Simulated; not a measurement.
We look at the energy change from cell B to cell A (net 4 H added and 2 O added, other atoms rearranged, in a slab cell with 12 atoms a plane). Reaction: cell B + 2 H2O (gas) → cell A. The sign is products less reactants.

Cell A: a slab of KTaO3 (cubic perovskite, Pm-3m) cut along (100), 66 atoms, rectangular cell of 16.09 × 4.02 Å (64.7 Å²), symmetry P1 within 0.02 Å, 13.0 Å thick under 16 Å of vacuum, in-plane vectors held at the crystal's; planes from bottom to top: K2O2 | O | Ta4O7 | K4O4 | Ta4O8 | K4O4 | Ta4HO8 | H | K2H2O4, its two faces unlike (dipole correction applied); 2 of the 4 K missing from the outermost KO plane at each face; added, foreign or displaced atoms, within the planes: O bound to 1 Ta at 1.81 Å; O bound to 2 Ta at 1.94–1.96 Å; two times H bound to 1 O at 0.97 Å; H bound to 1 O at 0.98 Å; H bound to 1 O at 0.99 Å; spin state with PBE: run without spin, k-point mesh 2×6×1.
```
CELL_PARAMETERS angstrom
     16.09280     0.00000     0.00000
      0.00000     4.02320     0.00000
      0.00000     0.00000    28.74014
ATOMIC_POSITIONS crystal
  O  0.00604 0.00345 0.27698
  K  0.10868 0.50348 0.26392
  O  0.24586 0.00394 0.28197
  K  0.35721 0.50485 0.27100
  Ta 0.98575 0.00328 0.33843
  O  0.11456 0.00410 0.35042
  O  0.98988 0.50419 0.34620
  Ta 0.22850 0.00384 0.34578
  O  0.43470 0.00584 0.31175
  O  0.24976 0.50382 0.34879
  Ta 0.52303 0.00301 0.35046
  O  0.63635 0.00932 0.32745
  O  0.52430 0.50618 0.35653
  Ta 0.74752 0.97924 0.35529
  O  0.86095 0.00799 0.33941
  O  0.74408 0.50511 0.35365
  O  0.98811 0.00225 0.41920
  K  0.11246 0.50273 0.41602
  O  0.25938 0.00347 0.41580
  K  0.37150 0.50239 0.41493
  O  0.50286 0.00462 0.41926
  K  0.62684 0.49845 0.42718
  O  0.74247 0.00142 0.42081
  K  0.87906 0.49793 0.41870
  Ta 0.99940 0.00027 0.48726
  O  0.12410 0.00360 0.48440
  O  0.99645 0.50275 0.48753
  Ta 0.24514 0.00052 0.48663
  O  0.37808 0.00436 0.48820
  O  0.25051 0.50370 0.48503
  Ta 0.49597 0.99825 0.48787
  O  0.62400 0.00387 0.49124
  O  0.50018 0.50423 0.49157
  Ta 0.74972 0.99510 0.49341
  O  0.86740 0.00361 0.49014
  O  0.74696 0.50296 0.49395
  O  0.99647 0.00219 0.55553
  K  0.11955 0.50167 0.55865
  O  0.25067 0.00279 0.55446
  K  0.36402 0.50188 0.55649
  O  0.50099 0.00300 0.56188
  K  0.62168 0.50070 0.55747
  O  0.74469 0.00156 0.56408
  K  0.88403 0.50103 0.55934
  Ta 0.99598 0.00172 0.63462
  O  0.12268 0.00211 0.62650
  O  0.99631 0.50204 0.62805
  Ta 0.24035 0.00213 0.63188
  O  0.38074 0.00220 0.63010
  O  0.25295 0.50236 0.62695
  Ta 0.49599 0.00245 0.62853
  O  0.62437 0.00205 0.63430
  O  0.51783 0.50242 0.63500
  Ta 0.74952 0.00184 0.63211
  O  0.86703 0.00194 0.62923
  O  0.74171 0.50189 0.64369
  O  0.00481 0.00200 0.69729
  K  0.11132 0.50194 0.70957
  O  0.24740 0.00243 0.69602
  K  0.36149 0.50242 0.70804
  O  0.49070 0.00255 0.70060
  H  0.54424 0.00268 0.71615
  H  0.57258 0.50280 0.65018
  O  0.75240 0.00194 0.70250
  H  0.80748 0.00185 0.71640
  H  0.74120 0.50167 0.67805
```

Cell B: a slab of KTaO3 (cubic perovskite, Pm-3m) cut along (100), 60 atoms, rectangular cell of 16.09 × 4.02 Å (64.7 Å²), symmetry Pmm2 within 0.02 Å, 12.9 Å thick under 15 Å of vacuum, in-plane vectors held at the crystal's; planes from bottom to top: K2O2 | Ta4O8 | K4O4 | Ta4O8 | K4O4 | Ta4O8 | K2O2; 2 of the 4 K and 2 of the 4 O missing from the outermost KO plane at each face; added, foreign or displaced atoms, within the planes: two times O bound to 1 Ta at 1.82 Å; two times O bound to 2 Ta at 1.96–1.97 Å; spin state with PBE: run without spin, k-point mesh 2×6×1.
```xyz
60
Lattice="16.0928 0.0000 0.0000 0.0000 4.0232 0.0000 0.0000 0.0000 28.0696" Properties=species:S:1:pos:R:3 pbc="T T T"
O      0.1583     0.0000     7.9744
K      1.7902     2.0116     7.5942
O      3.9241     0.0000     8.1121
K      5.7387     2.0116     7.8120
Ta    -0.1837     0.0000     9.7370
O      1.8965     0.0000    10.1061
O     -0.1055     2.0116     9.9612
Ta     3.7246     0.0000     9.9524
O      6.8161     0.0000     9.1083
O      4.0701     2.0116    10.0553
Ta     8.3573     0.0000    10.0735
O     10.2159     0.0000     9.4124
O      8.4242     2.0116    10.1496
Ta    12.0424     0.0000    10.1112
O     13.9056     0.0000     9.7346
O     12.0169     2.0116    10.0345
O     -0.1419     0.0000    12.0734
K      1.8497     2.0116    11.9994
O      4.1447     0.0000    12.0316
K      5.9935     2.0116    11.9570
O      8.0847     0.0000    12.0048
K     10.0720     2.0116    12.1747
O     11.9620     0.0000    11.9909
K     14.1833     2.0116    11.9879
Ta    -0.0057     0.0000    14.0348
O      2.0192     0.0000    14.0348
O     -0.0375     2.0116    14.0348
Ta     3.9758     0.0000    14.0348
O      6.0941     0.0000    14.0348
O      4.0483     2.0116    14.0348
Ta     7.9920     0.0000    14.0348
O     10.0608     0.0000    14.0348
O      8.0646     2.0116    14.0348
Ta    12.0762     0.0000    14.0348
O     13.9693     0.0000    14.0348
O     12.0448     2.0116    14.0348
O     -0.1419     0.0000    15.9962
K      1.8497     2.0116    16.0702
O      4.1447     0.0000    16.0380
K      5.9935     2.0116    16.1126
O      8.0847     0.0000    16.0648
K     10.0720     2.0116    15.8950
O     11.9620     0.0000    16.0787
K     14.1833     2.0116    16.0817
Ta    -0.1837     0.0000    18.3326
O      1.8965     0.0000    17.9635
O     -0.1055     2.0116    18.1085
Ta     3.7246     0.0000    18.1172
O      6.8161     0.0000    18.9613
O      4.0701     2.0116    18.0143
Ta     8.3573     0.0000    17.9961
O     10.2159     0.0000    18.6572
O      8.4242     2.0116    17.9200
Ta    12.0424     0.0000    17.9584
O     13.9056     0.0000    18.3350
O     12.0169     2.0116    18.0351
O      0.1583     0.0000    20.0952
K      1.7902     2.0116    20.4754
O      3.9241     0.0000    19.9575
K      5.7387     2.0116    20.2576
```

Reference: an isolated H2O molecule (singlet) in a box of 11 × 13 × 13 Å.

Plane-wave PAW calculations with the program, its PAW set soft_1, cutoff 420 eV, 500 eV for r2SCAN. The structures are at rest with PBE, within the held lattices; other levels are single points on them. HSE06 runs on coarser k-point meshes, mended by the PBE difference between the two meshes. Neutral cells; Fermi-Dirac smearing of at most 0.05 eV in the solids, energies taken to zero width. The lattices are those relaxed with PBE, so at other levels the solids can be strained, which adds to the spread. Larger cells are relaxed from a start prepared with the learned potential CHGNet, on a coarser mesh till forces fall under 0.03 eV/Å, which some starts already meet. A dispersion term (D3(BJ), or D4 for r2SCAN) was computed beside these levels and is taken off wherever the name lacks it. Space groups of crystals are read within 0.01 Å. Static lattices, no vibrational contributions. Cells are local rest points, mostly with their start's symmetry. Spin-orbit coupling is left out. No correction for cell size. Cell B has symmetry Pmm2 within 0.02 Å and got no random move, so less symmetric positions, which may lie lower, weren't tried.

Problem. What value does r2SCAN give?

Solution. -1.80 eV, for cell B + 2 H2O (gas) → cell A.

Problem. How does the value move with the functional?

Solution. 
```tsv
Functional	value (eV)	less r2SCAN
PBE	-1.17	0.63
HSE06	-1.48	0.32
```

The levels shown span 0.63 eV, from r2SCAN (-1.80) to PBE (-1.17).
